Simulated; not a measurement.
Consider a (001) superlattice of 3 layers of CaO and 13 of NaF (both in the rock salt type), in-plane lattice that of NaF; the cell holds Ca3O3Na13F13.

These are PBE (plane waves to 420 eV, PAW) values and carry that method's errors. Spin–orbit coupling is left out; PBE gaps are too small against experiment. Its k-point mesh 7×7×1, Fermi–Dirac width 0.01 eV.

Q: Predict its period and gap.

A: 
| Property | Value |
|---|---|
| period | 37.97 Å |
| in-plane lattice vector | 3.324 Å |
| strain of bulk CaO held on this lattice, in plane and along the normal | -2.71 %, then +1.65 % |
| PBE gap of the superlattice over the mesh and listed points off it | 2.90 eV |
